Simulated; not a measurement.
Starting geometry of a relaxation of a model of amorphous carbon (C₁₂₈), as a machine-learned potential (CHGNet) and a short ab initio anneal left it, thermal displacements included (the thermostat lags, so the frame can be far hotter than the set 300 K). It is a model cell: composition and starting density were chosen by hand, and all elements were melted together.

```
CELL_PARAMETERS angstrom
      9.96289     0.00000     0.00000
      0.00000     9.96289     0.00000
      0.00000     0.00000     9.96289
ATOMIC_POSITIONS crystal
  C  0.95692 0.47219 0.55921
  C  0.72167 0.98470 0.57376
  C  0.67454 0.71098 0.57915
  C  0.95776 0.74561 0.61562
  C  0.85807 0.67973 0.10965
  C  0.85871 0.41723 0.79592
  C  0.97585 0.81087 0.24234
  C  0.20032 0.77735 0.77556
  C  0.61994 0.49323 0.23619
  C  0.44221 0.79153 0.40826
  C  0.69851 0.85551 0.10397
  C  0.01786 0.33477 0.53392
  C  0.97712 0.14714 0.14949
  C  0.51507 0.13565 0.27314
  C  0.51975 0.25233 0.48170
  C  0.22055 0.17547 0.12771
  C  0.12452 0.41346 0.44666
  C  0.02851 0.15552 0.88226
  C  0.72098 0.73161 0.14765
  C  0.72802 0.23947 0.66157
  C  0.61978 0.27199 0.91580
  C  0.55710 0.71608 0.82140
  C  0.44188 0.80560 0.80865
  C  0.16327 0.66150 0.46278
  C  0.57890 0.21948 0.03370
  C  0.14361 0.78176 0.53155
  C  0.18718 0.55466 0.24770
  C  0.77520 0.30481 0.52062
  C  0.97450 0.48443 0.82979
  C  0.29990 0.51060 0.66703
  C  0.42049 0.87697 0.53781
  C  0.62955 0.44005 0.37031
  C  0.69508 0.55866 0.58904
  C  0.13833 0.86305 0.87305
  C  0.24801 0.26018 0.84129
  C  0.42743 0.18508 0.00669
  C  0.96923 0.23058 0.78705
  C  0.47742 0.93927 0.84192
  C  0.51973 0.58976 0.74839
  C  0.16075 0.15903 0.91918
  C  0.38683 0.60639 0.70870
  C  0.65632 0.90751 0.34131
  C  0.20891 0.79440 0.11729
  C  0.62755 0.22195 0.27506
  C  0.95010 0.85192 0.36610
  C  0.58378 0.78992 0.36157
  C  0.71982 0.06027 0.82985
  C  0.81457 0.47026 0.55817
  C  0.95084 0.43268 0.21471
  C  0.34145 0.39663 0.57816
  C  0.86912 0.63900 0.98258
  C  0.53704 0.60650 0.17575
  C  0.39103 0.93252 0.13325
  C  0.33664 0.74782 0.74579
  C  0.18375 0.22445 0.69136
  C  0.66633 0.72583 0.89882
  C  0.63242 0.27604 0.15288
  C  0.11891 0.05738 0.51632
  C  0.21954 0.48493 0.96566
  C  0.09750 0.43327 0.29510
  C  0.18553 0.92506 0.51279
  C  0.27372 0.35807 0.46259
  C  0.00787 0.87875 0.88002
  C  0.95508 0.91449 0.14291
  C  0.09957 0.53852 0.51687
  C  0.23376 0.65803 0.34972
  C  0.10615 0.21115 0.19044
  C  0.45957 0.56594 0.06323
  C  0.74545 0.49775 0.81217
  C  0.59108 0.69003 0.47074
  C  0.84095 0.18785 0.99943
  C  0.58176 0.35908 0.69308
  C  0.47916 0.32980 0.58975
  C  0.19915 0.10589 0.63621
  C  0.59618 0.98163 0.90772
  C  0.98140 0.09333 0.46149
  C  0.60164 0.71959 0.23182
  C  0.06664 0.31250 0.68459
  C  0.90898 0.00342 0.37351
  C  0.83445 0.39178 0.15077
  C  0.52399 0.29928 0.82058
  C  0.06944 0.33979 0.20315
  C  0.75186 0.21162 0.88647
  C  0.70122 0.09655 0.67841
  C  0.32014 0.81045 0.18401
  C  0.33011 0.28051 0.35357
  C  0.39492 0.21847 0.84937
  C  0.19963 0.88539 0.00614
  C  0.30955 0.94164 0.56694
  C  0.88067 0.84533 0.81509
  C  0.32849 0.33847 0.21811
  C  0.70064 0.39825 0.15980
  C  0.93088 0.02273 0.22332
  C  0.93467 0.94735 0.99347
  C  0.11783 0.66763 0.12586
  C  0.34114 0.50587 0.04391
  C  0.93196 0.22548 0.47285
  C  0.39790 0.06539 0.77258
  C  0.44735 0.18689 0.38176
  C  0.33633 0.73856 0.31286
  C  0.10231 0.71491 0.67535
  C  0.51373 0.02817 0.16964
  C  0.61867 0.54459 0.45923
  C  0.65886 0.94816 0.19936
  C  0.74028 0.84426 0.61877
  C  0.20658 0.07145 0.02340
  C  0.96733 0.67895 0.18354
  C  0.85862 0.79030 0.69095
  C  0.31694 0.97420 0.02827
  C  0.61968 0.49117 0.73297
  C  0.21411 0.40706 0.85380
  C  0.65227 0.29826 0.42178
  C  0.83432 0.27980 0.77921
  C  0.99119 0.77987 0.49259
  C  0.98276 0.57390 0.95056
  C  0.31621 0.03802 0.67761
  C  0.88636 0.26085 0.10361
  C  0.72855 0.99377 0.42279
  C  0.10656 0.44611 0.76337
  C  0.14908 0.54379 0.65472
  C  0.34644 0.22084 0.12924
  C  0.95239 0.09849 0.00274
  C  0.53704 0.08420 0.01892
  C  0.76033 0.62172 0.89881
  C  0.80639 0.93167 0.88565
  C  0.69011 0.86954 0.95881
  C  0.10913 0.57648 0.01809
  C  0.30371 0.47517 0.19077
```

Method: PBE, scalar-relativistic without spin-orbit coupling (plane waves to 420 eV, PAW). Sampling: one k-point at (1/4, 1/4, 1/4); Fermi-Dirac width 0.05 eV; no spin polarisation. The cell may change its shape at fixed volume.

Bonds are counted up to C-C 1.82 Å.

Problem. What does the relaxation do?

Solution. The energy falls by 211 meV/atom in 20 steps, and the largest force component goes from 6.54 to 0.025 eV/Å. The calculation finished and met its thresholds. Stress components of up to 7.1 GPa stay. Mean coordination at one set of cut-offs (metal atoms count anions alone where O, N, F or Cl are present): C 3.22 to 3.30. A later run seeded with moments kept them and lay lower, so this end isn't the lowest state found.

Problem. Which 6 atoms move most, and how (Å, apart from the cell's own change and a common shift)?

Solution. 
| atom | dx | dy | dz |
|---|---|---|---|
| C14 | -0.37 | 0.14 | -0.20 |
| C49 | 0.21 | -0.24 | 0.27 |
| C88 | 0.15 | -0.37 | -0.04 |
| C82 | 0.12 | -0.10 | 0.32 |
| C19 | 0.26 | 0.12 | 0.19 |
| C106 | 0.29 | 0.14 | -0.12 |
